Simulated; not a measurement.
Here is the system:

```yaml
crystal:
  lattice:
    - [4.06953, 0.00000, 0.00000]
    - [-2.03477, 3.52432, 0.00000]
    - [0.00000, 0.00000, 6.56051]
  atoms:
    - { symbol: Ge, position: [0.33333, 0.66667, 0.99886] }
    - { symbol: Ge, position: [0.66667, 0.33333, 0.49886] }
    - { symbol: Ge, position: [0.33333, 0.66667, 0.37614] }
    - { symbol: Ge, position: [0.66667, 0.33333, 0.87614] }
```

Calculation: r2SCAN with spin-orbit coupling, rigid bands (plane waves, PAW). Condition of this run: biaxial stress in the c plane of -2.8 GPa (compression positive) (the target of the relaxation). Cell: cell and atoms relaxed with PBEsol, then loaded as said.

Task: Is this a good metal at this level?

Result: No. No gap is resolved, and few carriers conduct, as in a semimetal or a zero-gap semiconductor. N(E_F) = 0.079 states/eV a cell at 300 K and the Drude plasma energy along the best axis is 0.80 eV, several times under that of a simple or noble metal.
